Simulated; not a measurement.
```yaml
crystal:
  lattice:
    - [4.15038, 0.00000, 0.00000]
    - [0.00000, 4.15038, 0.00000]
    - [0.00000, 0.00000, 32.57445]
  atoms:
    - { symbol: Sr, position: [0.00000, 0.00000, 0.99918] }
    - { symbol: O, position: [0.50000, 0.50000, 0.00011] }
    - { symbol: Hf, position: [0.50000, 0.50000, 0.06422] }
    - { symbol: O, position: [0.50000, 0.00000, 0.06408] }
    - { symbol: O, position: [0.00000, 0.50000, 0.06408] }
    - { symbol: Sr, position: [0.00000, 0.00000, 0.12736] }
    - { symbol: O, position: [0.50000, 0.50000, 0.12763] }
    - { symbol: Hf, position: [0.50000, 0.50000, 0.19137] }
    - { symbol: O, position: [0.50000, 0.00000, 0.19134] }
    - { symbol: O, position: [0.00000, 0.50000, 0.19134] }
    - { symbol: Sr, position: [0.00000, 0.00000, 0.25504] }
    - { symbol: O, position: [0.50000, 0.50000, 0.25504] }
    - { symbol: Hf, position: [0.50000, 0.50000, 0.31871] }
    - { symbol: O, position: [0.50000, 0.00000, 0.31874] }
    - { symbol: O, position: [0.00000, 0.50000, 0.31874] }
    - { symbol: Sr, position: [0.00000, 0.00000, 0.38272] }
    - { symbol: O, position: [0.50000, 0.50000, 0.38245] }
    - { symbol: Hf, position: [0.50000, 0.50000, 0.44586] }
    - { symbol: O, position: [0.50000, 0.00000, 0.44600] }
    - { symbol: O, position: [0.00000, 0.50000, 0.44600] }
    - { symbol: Sr, position: [0.00000, 0.00000, 0.51090] }
    - { symbol: O, position: [0.50000, 0.50000, 0.50997] }
    - { symbol: Ta, position: [0.50000, 0.50000, 0.57162] }
    - { symbol: O, position: [0.50000, 0.00000, 0.56747] }
    - { symbol: O, position: [0.00000, 0.50000, 0.56747] }
    - { symbol: K, position: [0.00000, 0.00000, 0.63432] }
    - { symbol: O, position: [0.50000, 0.50000, 0.63100] }
    - { symbol: Ta, position: [0.50000, 0.50000, 0.69438] }
    - { symbol: O, position: [0.50000, 0.00000, 0.69333] }
    - { symbol: O, position: [0.00000, 0.50000, 0.69333] }
    - { symbol: K, position: [0.00000, 0.00000, 0.75504] }
    - { symbol: O, position: [0.50000, 0.50000, 0.75504] }
    - { symbol: Ta, position: [0.50000, 0.50000, 0.81570] }
    - { symbol: O, position: [0.50000, 0.00000, 0.81675] }
    - { symbol: O, position: [0.00000, 0.50000, 0.81675] }
    - { symbol: K, position: [0.00000, 0.00000, 0.87576] }
    - { symbol: O, position: [0.50000, 0.50000, 0.87908] }
    - { symbol: Ta, position: [0.50000, 0.50000, 0.93846] }
    - { symbol: O, position: [0.50000, 0.00000, 0.94261] }
    - { symbol: O, position: [0.00000, 0.50000, 0.94261] }
```

Computed with PBE (plane waves to 420 eV, PAW). Spin–orbit coupling is left out; the runs are not spin-polarised. Its k-point mesh 9×9×1, Fermi–Dirac width 0.05 eV.

Problem. This cell holds two materials in layers. Name them, and give its gap.

Solution. A (001) superlattice of 4 unit cells of SrHfO3 and 4 of KTaO3 (both in the cubic perovskite type), in-plane lattice that of SrHfO3; the first cation plane of KTaO3 is replaced by that of SrHfO3, so both interfaces are alike; the cell holds Sr5O24Hf4Ta4K3 (SrHfO3 held in this type, which need not be the stable form; untilted and non-polar, as the cell's symmetry holds it, where a distortion can lie lower).
```
Item                                                                                                                                                                                   Result
------------------------------------------------------------------------  -------------------------------------------------------------------------------------------------------------------
strain of bulk KTaO3 held on this lattice, in plane and along the normal                                                                                                +3.13 %, then -1.05 %
PBE gap of the superlattice by band count                                                                                           none or nearly none, so that it is metallic at this level
band offsets                                                              not given, since the middle of a layer isn't like its bulk (the averaged potential bends, or planes rumple or pair)
```
